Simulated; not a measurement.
Starting structure for the (201) (indexed on the two-atom tetragonal cell) surface of TiAl in its 1x1 cell (cut with top plane Ti, bottom plane Ti), outermost plane spacing 0.67 Å in the ideal cut (one of several cuts of this face), with 1 Ti a cell over the bulk's ratio.

```
CELL_PARAMETERS angstrom
      2.82550     0.00000     0.00000
      0.00000     8.61110     0.00000
      0.00000     0.00000    27.00000
ATOMIC_POSITIONS crystal
  Ti 0.50000 0.72308 0.30229
  Al 0.00000 0.44617 0.32701
  Ti 0.50000 0.16925 0.35172
  Al 0.00000 0.89234 0.37643
  Ti 0.50000 0.61542 0.40115
  Al 0.00000 0.33850 0.42586
  Ti 0.50000 0.06159 0.45057
  Al 0.00000 0.78467 0.47529
  Ti 0.50000 0.50776 0.50000
  Al 0.00000 0.23084 0.52471
  Ti 0.50000 0.95392 0.54943
  Al 0.00000 0.67701 0.57414
  Ti 0.50000 0.40009 0.59885
  Al 0.00000 0.12317 0.62357
  Ti 0.50000 0.84626 0.64828
  Al 0.00000 0.56934 0.67299
  Ti 0.50000 0.29243 0.69771
```

Method: PBE (plane waves to 420 eV, PAW).

Model: 17-atom slab, Al8Ti9, 10.7 Å thick at the start, 13x5x1 mesh, Fermi-Dirac 0.1 eV, dipole correction, all atoms relaxed; held to the start's symmetry, so lower structures may exist; no spin, no spin-orbit, no U.

Q: Which atoms move most when this structure relaxes, how far, and what energy is gained?

A: the energy falls by 0.20 eV. Moves over a fifth of the largest (Å, atoms counted from 1):

```
atom    Δx     Δy     Δz
----  ----  -----  -----
Ti1   0.00  -0.08   0.19
Ti17  0.00   0.08  -0.19
Al2   0.00  -0.08  -0.04
Al16  0.00   0.08   0.04
Ti3   0.00  -0.03   0.05
Ti15  0.00   0.03  -0.05
```

Path of the relaxation:

```
step  E − E_final (eV)  largest force component (eV/Å)
----  ----------------  ------------------------------
1                0.195                           0.861
2                0.024                           0.250
3                0.001                           0.031
4                0.000                           0.007
```
